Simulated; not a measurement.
## ZnSe: response to strain

The parent structure is ZnSe in the zinc blende structure (space group F-43m, No. 216; a = 5.733 Å). Axes: x, y, z lie along the cube axes.

Strains are applied to the cell and any free atomic positions relax.

The values are results of PBE/PAW, no spin-orbit coupling, not measurements.

Notes on the quantities. energy relative to the base: free energy F; pressure: mean of the normal stresses, compression positive.

```csv
change,electron mass,energy relative to the base,pressure
base,0.090 mₑ (at Γ),0 meV/atom,0.00 GPa
uniaxial strain ε_zz = −3.00 %,0.095 mₑ (at Γ),+5.4 meV/atom,1.83 GPa
uniaxial strain ε_zz = −2.50 %,0.094 mₑ (at Γ),+3.7 meV/atom,1.50 GPa
uniaxial strain ε_zz = −2.00 %,0.093 mₑ (at Γ),+2.4 meV/atom,1.19 GPa
uniaxial strain ε_zz = −1.50 %,0.092 mₑ (at Γ),+1.3 meV/atom,0.88 GPa
uniaxial strain ε_zz = +0.50 %,0.089 mₑ (at Γ),+0.2 meV/atom,-0.28 GPa
uniaxial strain ε_zz = +1.00 %,0.087 mₑ (at Γ),+0.6 meV/atom,-0.56 GPa
uniaxial strain ε_zz = +1.50 %,0.086 mₑ (at Γ),+1.3 meV/atom,-0.82 GPa
uniaxial strain ε_zz = +2.50 %,0.084 mₑ (at Γ),+3.6 meV/atom,-1.34 GPa
uniaxial strain ε_zz = +3.00 %,–,+5.2 meV/atom,-1.58 GPa
```

The levels and masses belong to the bands next to the band gap. Masses are band curvatures over ±0.01 Å⁻¹ around the edge. No phonon test of stability was made.
